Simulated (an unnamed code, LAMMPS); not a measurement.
Crystalline Al, 1372 atoms, one frame of classical dynamics at 850 K, cell scaled from the potential's lattice parameter to the PBE one and held. Cell 28.29 × 28.29 × 28.29 Å, Al1372, 1372 atoms. Prepared with LAMMPS with Mendelev's EAM (Al_mm.eam.fs): 30 ps at 850 K at fixed volume, last frame. The 60 atoms nearest one atom, with forces from PBE, support functions at accuracy medium on the grid of 420 eV in the unnamed code on the whole cell:

| x (Å) | y | z | Fx (eV/Å) | Fy | Fz |
|---|---|---|---|---|---|
| 0.000 | 0.000 | 0.000 | 0.34 | -0.76 | -0.40 |
| -1.829 | 1.867 | 0.326 | -0.86 | 0.40 | -0.65 |
| 0.346 | 1.824 | 1.962 | -0.25 | 0.02 | 0.69 |
| 0.047 | 1.892 | -1.975 | 0.71 | -0.12 | 0.05 |
| 0.066 | -2.013 | 1.901 | -0.41 | -0.54 | 0.51 |
| -2.128 | 0.199 | -1.856 | -0.14 | -1.24 | 0.49 |
| -1.765 | 0.045 | 2.234 | -1.04 | -0.79 | -0.48 |
| 2.139 | -0.205 | 1.881 | 0.48 | 0.66 | 0.45 |
| 2.098 | 0.061 | -2.003 | -0.35 | -0.71 | 0.25 |
| 1.979 | -2.116 | 0.165 | 0.52 | -0.42 | -1.20 |
| 2.032 | 2.151 | 0.073 | 0.08 | -0.53 | 0.29 |
| -1.893 | -2.373 | -0.166 | -0.24 | 0.35 | -0.16 |
| 0.016 | -2.319 | -2.167 | -0.15 | 0.15 | 0.56 |
| -3.768 | -0.360 | 0.316 | -0.27 | 0.45 | -0.32 |
| 0.063 | -0.235 | 3.939 | 0.47 | 0.11 | 0.87 |
| 0.115 | 3.974 | 0.035 | -0.01 | 0.59 | 0.30 |
| 0.037 | -0.312 | -3.979 | 0.16 | 0.79 | 0.50 |
| 0.121 | -4.320 | 0.189 | 0.21 | 0.96 | -1.04 |
| 4.347 | -0.081 | -0.040 | -0.79 | 0.00 | 0.87 |
| -1.751 | 3.717 | -1.809 | -0.59 | 1.02 | -0.33 |
| -1.475 | 3.686 | 2.198 | -1.15 | 1.20 | -0.38 |
| -1.891 | 1.747 | -3.812 | -0.27 | 0.69 | -1.05 |
| 3.855 | 1.981 | -1.626 | 1.25 | 0.20 | -0.93 |
| -1.893 | 1.931 | 4.078 | 0.15 | -0.21 | 0.61 |
| -1.844 | -4.113 | 1.933 | -0.46 | -0.39 | -0.09 |
| 2.385 | -2.362 | -3.583 | -0.91 | 0.58 | -0.83 |
| 2.141 | 4.083 | -1.746 | 0.38 | -0.03 | -0.50 |
| 4.006 | 2.034 | 2.031 | 0.25 | -0.47 | -0.20 |
| 1.806 | 1.904 | -4.178 | 1.16 | 0.25 | 1.72 |
| 1.943 | 1.938 | 4.120 | -0.31 | -0.03 | -0.31 |
| -4.021 | 2.306 | -1.760 | 0.03 | -1.38 | -0.39 |
| 4.095 | -2.355 | -1.658 | 0.31 | 0.12 | 0.19 |
| -4.054 | 1.856 | 2.292 | 0.40 | -0.16 | -0.65 |
| 2.169 | -2.105 | 4.013 | -0.33 | -0.11 | 0.00 |
| -2.107 | -2.319 | 3.956 | 1.79 | 1.45 | 0.56 |
| -1.928 | -2.219 | -4.122 | -0.11 | 0.19 | 0.50 |
| 2.037 | 4.078 | 2.239 | -0.29 | 0.28 | -0.72 |
| 1.762 | -4.379 | -1.973 | 0.54 | 0.20 | 0.02 |
| -3.985 | -2.386 | 2.160 | -0.10 | 0.24 | -1.59 |
| 4.145 | -2.186 | 2.093 | 0.32 | 0.28 | -0.05 |
| -4.048 | -2.268 | -2.272 | 0.33 | 0.07 | 1.02 |
| 2.372 | -4.254 | 1.951 | -1.23 | 0.43 | 0.34 |
| -4.006 | 3.867 | 0.285 | 0.32 | 0.03 | -0.04 |
| 4.153 | -0.384 | -3.800 | 0.16 | 0.65 | 0.29 |
| -4.025 | -0.271 | -3.952 | 0.19 | 0.83 | -0.24 |
| 0.069 | 3.960 | -4.029 | -0.26 | -0.29 | -0.01 |
| -2.356 | -4.725 | -2.096 | 0.67 | 1.58 | -0.68 |
| 3.953 | 0.134 | 4.095 | 0.96 | -1.00 | -1.12 |
| 0.211 | -4.409 | 3.636 | -0.10 | 1.24 | 1.35 |
| 0.211 | 3.987 | 4.152 | -0.16 | 0.04 | 0.46 |
| -4.326 | -0.547 | 3.837 | 0.70 | 1.03 | 1.18 |
| -4.186 | -4.173 | -0.280 | 0.53 | 0.28 | 0.55 |
| 4.205 | 4.222 | 0.402 | -0.69 | -1.02 | -0.72 |
| -0.267 | -4.519 | -3.928 | 2.11 | 1.65 | 1.31 |
| 4.145 | -4.353 | 0.136 | 0.25 | 0.61 | -0.32 |
| 0.412 | -2.161 | -5.677 | -0.37 | -0.21 | -0.54 |
| 2.436 | -0.077 | -5.687 | -1.69 | -1.13 | -0.87 |
| 2.074 | 0.002 | 5.886 | -0.44 | -0.85 | 0.44 |
| -2.037 | -0.045 | 5.901 | 0.07 | -0.71 | 0.08 |
| -5.984 | -0.304 | -1.803 | 0.47 | 0.95 | -0.21 |
